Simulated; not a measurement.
A self-consistent single point of a (100) slab of CaO (cut from a parent of space group no. 225; 8 atoms in the cell) with the unnamed code.

Computed with PBE (plane waves, PAW; the unnamed code).

The change in words: vacuum of 7 angstrom (first run: 14 Å). Reference geometry:
```yaml
crystal:
  lattice:
    - [3.41139, 0.00000, 0.00000]
    - [-3.41139, 3.41139, 0.00000]
    - [0.00000, 0.00000, 21.23662]
  atoms:
    - { symbol: Ca, position: [0.00000, 0.00000, 0.44321] }
    - { symbol: Ca, position: [0.00000, 0.50000, 0.32962] }
    - { symbol: Ca, position: [0.00000, 0.00000, 0.67038] }
    - { symbol: Ca, position: [0.00000, 0.50000, 0.55679] }
    - { symbol: O, position: [0.00000, 0.00000, 0.32962] }
    - { symbol: O, position: [0.00000, 0.50000, 0.44321] }
    - { symbol: O, position: [0.00000, 0.00000, 0.55679] }
    - { symbol: O, position: [0.00000, 0.50000, 0.67038] }
```

Reference input (self-consistent single point, DFT, PBE, plane waves, default PAW files): basis.ecutwfc = 420 eV; kpoints.mp_grid.grid = 9 9 1; hamiltonian.xc = pbe; hamiltonian.pseudopotentials = {kind: paw} (the program's default PAW files); scf.occupations.method = fermi_dirac; scf.occupations.width = 0.02 eV. This run's input differs from it in these lines:

Unnamed-code input:
```diff
@@ -5,12 +5,12 @@
     - [-3.411387, 3.411387, 0.000000]
-    - [0.000000, 0.000000, 21.236617]
+    - [0.000000, 0.000000, 14.236632]
   atoms:
-    - { symbol: Ca, position_ang: [0.000000, 0.000000, 9.412217] }
-    - { symbol: Ca, position_ang: [-1.705693, 1.705693, 6.999992] }
-    - { symbol: Ca, position_ang: [0.000000, 0.000000, 14.236625] }
-    - { symbol: Ca, position_ang: [-1.705693, 1.705693, 11.824400] }
-    - { symbol: O, position_ang: [0.000000, 0.000000, 6.999992] }
-    - { symbol: O, position_ang: [-1.705693, 1.705693, 9.412217] }
-    - { symbol: O, position_ang: [0.000000, 0.000000, 11.824400] }
-    - { symbol: O, position_ang: [-1.705693, 1.705693, 14.236625] }
+    - { symbol: Ca, position_ang: [0.000000, 0.000000, 5.912231] }
+    - { symbol: Ca, position_ang: [-1.705693, 1.705693, 3.500005] }
+    - { symbol: Ca, position_ang: [0.000000, 0.000000, 10.736627] }
+    - { symbol: Ca, position_ang: [-1.705693, 1.705693, 8.324401] }
+    - { symbol: O, position_ang: [0.000000, 0.000000, 3.500005] }
+    - { symbol: O, position_ang: [-1.705693, 1.705693, 5.912231] }
+    - { symbol: O, position_ang: [0.000000, 0.000000, 8.324401] }
+    - { symbol: O, position_ang: [-1.705693, 1.705693, 10.736627] }
 basis:
```

Output (repeated stretches shortened):

```
SCF iter   1: F=—  HF=-9549.944971 eV  |F-HF|=—  |Δ(HF+E_count)|=         —  Δρ=1.34e-3  dr2=3.80e-3  ethr=1.77e-3  ⟨swp⟩=8.8  Hψ=2870  notcnv=0  defer=1
all-band conjugate gradients solve this SCF's bands
preconditioner: auto → Resta (q_TF=auto, 2.328 Å⁻¹)
SCF iter   2: F=—  HF=-9549.946364 eV  |F-HF|=—  |Δ(HF+E_count)|=   1.39e-3  Δρ=1.17e-3  dr2=2.04e-3  ethr=5.94e-6  ⟨swp⟩=2.7  Hψ=1236  notcnv=0  defer=46
   [... lines left out ...]
SCF iter   5: F=—  HF=-9549.947287 eV  |F-HF|=—  |Δ(HF+E_count)|=   2.00e-4  Δρ=5.71e-5  dr2=7.88e-6  ethr=8.98e-8  ⟨swp⟩=2.0  Hψ=952  notcnv=0  defer=46
SCF iter   6: F=—  HF=-9549.947289 eV  |F-HF|=—  |Δ(HF+E_count)|=   1.57e-6  Δρ=6.81e-5  dr2=7.40e-6  ethr=1.23e-8  ⟨swp⟩=2.0  Hψ=797  notcnv=0  defer=46
SCF iter   7: F=—  HF=-9549.947287 eV  |F-HF|=—  |Δ(HF+E_count)|=   1.88e-6  Δρ=9.58e-6  dr2=2.51e-7  ethr=1.16e-8  ⟨swp⟩=2.0  Hψ=763  notcnv=0  defer=46
SCF iter   8: F=-9549.947287 eV  HF=-9549.947287 eV  |F-HF|=2.70e-8  |Δ(HF+E_count)|=   2.46e-7  Δρ=4.25e-6  dr2=4.49e-8  ethr=1.56e-10  ⟨swp⟩=12.3  Hψ=2916  notcnv=0
SCF 1 converged in 8 iterations: F = -9549.947287 eV  dr2 = 4.49e-8
Free energy (F): -9549.947287 eV
Internal energy: -9549.947287 eV  (E = F + TS)
E sigma→0 (E₀):  -9549.947287 eV
Fermi energy:    5.218880 eV
--- Forces (eV/Å), atoms counted from 1 ---
  atom   1  Ca     0.00000000     0.00000000    -0.11351975
  atom   2  Ca     0.00000000     0.00000000     0.03319836
  atom   3  Ca     0.00000000     0.00000000    -0.03319836
  atom   4  Ca     0.00000000     0.00000000     0.11351975
  atom   5  O      0.00000000     0.00000000     0.19149430
  atom   6  O      0.00000000     0.00000000    -0.16074230
  atom   7  O      0.00000000    -0.00000000     0.16074230
  atom   8  O      0.00000000     0.00000000    -0.19149430
--- Stress (GPa, compression-positive) ---
       -2.800797       0.000000       0.000000
        0.000000      -2.800797       0.000000
        0.000000       0.000000      -0.931389
  P = ⅓ Tr σ = -2.1777 GPa (-21.777 kbar)
  The stress holds the Pulay correction. Without it, at fixed plane waves, as pw.x and ABINIT print it: P = -2.4612 GPa
```

The run converged in 8 iterations. Against the reference run the free energy hardly moves (within 1 meV/atom), the largest force hardly changes (0.195 to 0.191 eV/Å) and the gap on the mesh goes from 2.918 to 2.589 eV.

The starting cell has typed, rounded lattice constants, without a prior relaxation at this level. The slab is cut from that crystal, and its faces are unrelaxed. Its lattice was rescaled by up to half a per cent. Spin polarisation is off, though cut faces can carry moments; a gap of a slab can lie between surface states.
